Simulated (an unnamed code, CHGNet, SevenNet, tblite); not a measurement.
## How well does each level of theory give the elastic constant C12 of cubic perovskite KZnF₃?

Reference value: 52.7 ± 0.5 GPa (measured, temperature not stated, no zero-point or thermal correction; as tabulated in Vaitheeswaran et al. (2016), arXiv:1609.00541).

```csv
level (code),value (GPa),cell (Å³/atom)
GFN2-xTB (tblite),13.2,16.73
CHGNet 0.3.0,46.4,14.12
SevenNet-0,45.1,14.04
SevenNet-l3i5,45.7,14.06
LDA (unnamed code),61.5,12.54
PBE (unnamed code),[?],14.06
PBEsol (unnamed code),[?],13.31
r²SCAN (unnamed code),54.8,13.25
```

Problem. Complete the blanks.

Solution. 
- PBE (unnamed code), value (GPa): 47.1
- PBEsol (unnamed code), value (GPa): 52.0

Differences against the reference: GFN2-xTB -75 %, CHGNet 0.3.0 -12.0 %, SevenNet-0 -14.4 %, SevenNet-l3i5 -13.3 %, LDA +16.7 %, PBE -10.6 %, PBEsol -1.3 %, r²SCAN +4.0 %.

The reference's temperature isn't stated, so close values are not ranked against it. Off by more than 25 %, or 35 % on the side where a correction would as a rule narrow the miss (bounds picked here): GFN2-xTB (-75 %).

The measured value isn't corrected to a static lattice, so vibrations enter the comparison.  GFN2-xTB: the relaxed volume lies over a fifth from the starting cell. GFN2-xTB: the method was fitted mainly to molecules. GFN2-xTB: the run uses a supercell at the zone centre in place of a k mesh. Each level is taken at its own relaxed cell. Cutoffs differ between the levels. The unnamed code's density-functional and Hartree–Fock values are scalar-relativistic unless marked +SOC, with PAW data made under PBE.

Machine-learned potentials (CHGNet 0.3.0, SevenNet-0, SevenNet-l3i5) are trained on DFT data: a solid inside that data is no test of them.

Differences are worked out from the printed values.
